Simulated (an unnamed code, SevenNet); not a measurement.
**TaS2 (R3m, No. 160, 3 atoms in the cell; start mp-10014; a measured phase of this formula has another space group): properties by level of theory**

| level (code) | lattice constant a (Å) | lattice parameter c (Å) |
|---|---|---|
| SevenNet-0 | 3.345 | 20.148 |
| SevenNet-l3i5 | 3.346 | ? |
| LDA (unnamed code) | 3.269 | ? |
| PBE (unnamed code) | ? | 20.937 |

### Question
Fill in the missing entries.

### Answer

- SevenNet-l3i5, lattice parameter c (Å): 21.625
- LDA (unnamed code), lattice parameter c (Å): 17.722
- PBE (unnamed code), lattice constant a (Å): 3.341

Caveats: the layers are held together weakly and no level here has a dispersion correction, so c is poorly fixed, and SevenNet-l3i5 differs from PBE mainly by a wider gap between the same layers; the relaxation could not lower the start's symmetry, so the cell can be a saddle point above a distorted one (SevenNet-0, SevenNet-l3i5, LDA, PBE). The unnamed code's density-functional and Hartree–Fock values are scalar-relativistic unless marked +SOC, with PAW data made under PBE.

Computed values are for the static lattice.

A start named mp-… is a Materials Project structure, which need not be a measured phase.
